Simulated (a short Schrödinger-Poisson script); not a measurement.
**Symmetric double-gate stack, SiO2 on p-type Si(111)**

Stack: symmetric double-gate stack, SiO2 on p-type Si(111), at 400 K.

| layer | material | thickness (nm) | Na (cm⁻³) |
|---|---|---|---|
| 1 | SiO2 | 2.2 | - |
| 2 | Si | 5 | 4e15 |
| 3 | SiO2 | 2.2 | - |

The device is made up for the run: typed textbook-type constants, with dimensions and the other settings drawn at random. SiO2: permittivity 3.9, conduction-band edge (eV) 3.15, gap (eV) 9, electron mass (mₑ) 0.5. Si: permittivity 11.7, conduction-band edge (eV) 0, gap (eV) 1.124, Nv at 300 K (cm⁻³) 3.1e19.

Channel valleys (confinement mass, in-plane density-of-states mass, number): Δ6 0.258, 0.358, 6. At the gates, both at one voltage, the conduction-band edge of layer 1 lies 3.48 eV − eVg above the Fermi level of the channel. Gaps are held at their typed values at every temperature. Mesh 0.03 nm at interfaces.

Solved with a short Schrödinger-Poisson script written for these runs: 1D Poisson equation in equilibrium, electrons quantum, Hartree (BenDaniel-Duke, 12 states a valley, the channel's in-plane mass for all, wave functions ending at the dielectric), parabolic valleys, classical holes, full ionisation, no traps, pinning or gate leakage.

```tsv
Vg (V)	electrons (cm⁻²)	C (μF/cm²)	Δ6 E0 (meV)	Δ6 E1 (meV)
-0.2	1.20e6	< 0.003	588.4	763.3
0	3.97e8	< 0.003	388.4	563.3
0.2	1.08e11	0.424	195.2	369.7
0.4	1.76e12	1.95	98.1	268.7
0.6	4.44e12	2.28	64.7	229.0
0.8	7.37e12	2.39	45.7	203.4
1	1.04e13	2.45	32.2	183.5
1.2	1.35e13	2.49	21.6	166.5
1.4	1.66e13	2.52	12.8	151.6
1.6	1.98e13	2.54	5.2	138.2
1.8	2.30e13	2.56	-1.6	125.9
```

Subbands count from the Fermi level. The capacitance is that of both gates.
